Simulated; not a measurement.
**GeS₂ (model structure, started from the anatase type, I4₁/amd, No. 141, 6 atoms in the cell): properties by level of theory**

```tsv
level (code)	lattice constant a (Å)	c axis length (Å)	enthalpy of formation (eV/atom)
PBE	5.104	10.089	0.014
PBEsol	5.017	9.834	-0.047
PBE-D3(BJ)	5.049	9.667	-0.049
```

The program's density-functional and Hartree–Fock values are scalar-relativistic unless marked +SOC, with PAW data made under PBE.

Static lattice: no zero-point or thermal effects.

A model structure was made by putting elements into a prototype or built by hand; it is no filed structure, need not be a known phase, and can be a saddle point held by its symmetry.

The program is a quantum-chemistry and plane-wave code.
